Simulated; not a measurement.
**KTaO3, response to strain**

Base system: KTaO₃ in the cubic perovskite structure (space group Pm-3m, No. 221; a = 3.990 Å). Axes: x, y, z lie along the cube axes.

Strains are applied to the cell; under biaxial strain the out-of-plane vector relaxes. Symmetry holds every atom at an inversion centre, so polar off-centring and octahedral tilts, which strain can favour (polar shifts above all under tension), are left out.

Method: r2SCAN (plane waves to 500 eV, PAW, no spin-orbit coupling).

Notes on the quantities. energy relative to the base: free energy F.

```tsv
change	band gap	energy relative to the base	gap character	volume per atom
base	2.63 eV	0 meV/atom	indirect, R → Γ	12.71 Å³
biaxial strain −1.16 %, plane normal [001], relaxed out of plane	2.66 eV	+5.7 meV/atom	indirect, A → Γ	12.47 Å³
biaxial strain +3.15 %, plane normal [001], relaxed out of plane	2.40 eV	+36 meV/atom	indirect, A → Γ	13.38 Å³
biaxial strain −4.49 %, plane normal [111], relaxed out of plane	2.55 eV	+65 meV/atom	indirect, T → Γ	12.04 Å³
isotropic strain −1.22 %	2.72 eV	+12 meV/atom	indirect, R → Γ	12.25 Å³
isotropic strain +1.29 %	2.52 eV	+12 meV/atom	indirect, R → Γ	13.20 Å³
isotropic strain +5.40 %	2.19 eV	+182 meV/atom	indirect, R → Γ	14.88 Å³
uniaxial strain ε_zz = +5.92 %	2.39 eV	+52 meV/atom	indirect, A → Γ	13.46 Å³
tensor shear ε_xz = −3.10 %	2.47 eV	+16 meV/atom	indirect, T → Γ	12.69 Å³
```

Spin-orbit coupling, missing from the scalar runs, can matter with Ta. No phonon test of stability was made. k-point labels follow each cell's own Brillouin zone.

The program is a quantum-chemistry and plane-wave code.
